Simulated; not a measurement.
PBE against PBEsol: ZnS, H interstitial

Take a 24-atom supercell of ZnS in the zinc blende structure (space group F-43m, No. 216; a = 5.4434 Å) at its relaxed geometry as the base.

(Cell as relaxed with PBE.)

Levels (PAW): PBE (420 eV, no SOC); PBEsol (420 eV, no SOC).

Each level relaxes its own structure.

One thing is altered: one H atom is added in an open site, starting 2.36 Å from the nearest host atom, atoms relaxed at fixed cell, starting from a slightly rattled geometry.

```tsv
quantity	PBE	PBEsol
gap of the supercell	0.67 eV	(withheld)
total moment of the cell	1.0 μB	(withheld)
shift of the gap caused by the change	-1.34 eV	(withheld)
largest displacement of a host atom from its site in the perfect cell	0.04 Å	(withheld)
```

Given the PBE results, estimate those of PBEsol.


- gap of the supercell, PBEsol: 0.49 eV
- total moment of the cell, PBEsol: 1.0 μB
- shift of the gap caused by the change, PBEsol: -1.60 eV
- largest displacement of a host atom from its site in the perfect cell, PBEsol: 0.03 Å

PBE's gap of the supercell lies 0.18 eV above PBEsol's; PBE's shift of the gap caused by the change lies 0.253 eV above PBEsol's; the two agree on the total moment of the cell. Neither level is exact; PBEsol is the comparison here, not a measurement.

With one H per cell, the unpaired spins of all repeats are parallel; antiparallel order between them was not tried. In so small a cell the defect repeats every few ångströms: this is an ordered compound, not a dilute defect. Where the two band edges lie in opposite spin channels, the gap is a spin-flip gap.
